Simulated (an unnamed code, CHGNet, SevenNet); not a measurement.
**α-phase Li3N: properties by level of theory**

Reference values: lattice parameter c 3.866 Å (measured, temperature not stated, not corrected to a static lattice; as tabulated in "Time-of-flight neutron diffraction study of Li3N at high temperature  Sample …).

```
level (code)    equilibrium lattice constant a (Å)  lattice parameter c (Å)
--------------  ----------------------------------  -----------------------
CHGNet 0.3.0                                 3.664                    3.875
CHGNet-r²SCAN                                3.626                    3.850
SevenNet-0                                   3.649                    3.890
LDA (unnamed code)                                   ___                      ___
HSE06 (unnamed code)                               3.595                    3.840
```

Some entries are withheld; supply them.


- LDA (unnamed code), equilibrium lattice constant a (Å): 3.543
- LDA (unnamed code), lattice parameter c (Å): 3.786

Machine-learned potentials (CHGNet 0.3.0, CHGNet-r²SCAN, SevenNet-0) are trained on DFT data: a solid inside that data is no test of them.

The unnamed code's density-functional and Hartree–Fock values are scalar-relativistic unless marked +SOC, with PAW data made under PBE.
